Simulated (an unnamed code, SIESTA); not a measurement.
# Ga2Pt (P1, 3 atoms in the cell) computed with different codes at matched settings

Relaxation of cell and atoms.

```xyz
3
Lattice="0.0000 2.9679 2.9679 2.9679 0.0000 2.9679 2.9679 2.9679 0.0000" Properties=species:S:1:pos:R:3 pbc="T T T"
Ga     4.4342     4.4289     4.4538
Ga     1.5488     1.4168     1.4562
Pt    -0.0472     0.0901     0.0258
```

Shared settings, as the unnamed code writes them: kpoints.mp_grid.grid = 6 6 6; scf.occupations.method = fermi_dirac; scf.occupations.width = 0.1 eV. Potentials and cutoffs stand in the table.

| code | model | final volume (Å³/atom) | cutoff |
|---|---|---|---|
| SIESTA | LDA PW92, numerical atomic orbitals DZP, PseudoDojo LDA standard norm-conserving potentials (rewritten from UPF to PSML) | 17.02 | grid 350 Ry |
| unnamed code | LDA (PW92), PAW files made with PBE | 16.85 | default |

On the unnamed code's run: spin-orbit coupling is off. Spin polarisation is off.

The spread over the programs that give each value: final volume within 0.17 Å³/atom.

SIESTA uses small atom-centred bases, whose incompleteness enters pressures, forces and empty levels differently from a plane-wave cutoff. The programs treat the finite-basis stress differently while the cell relaxes: the unnamed code adds an estimate of it.

The starting cell comes from a database of computed structures (which also holds hypothetical and non-ambient phases and stackings), without a prior relaxation at this level. Its atoms were displaced at random from the sites of space group no. 225.

Keys are those of the unnamed code.
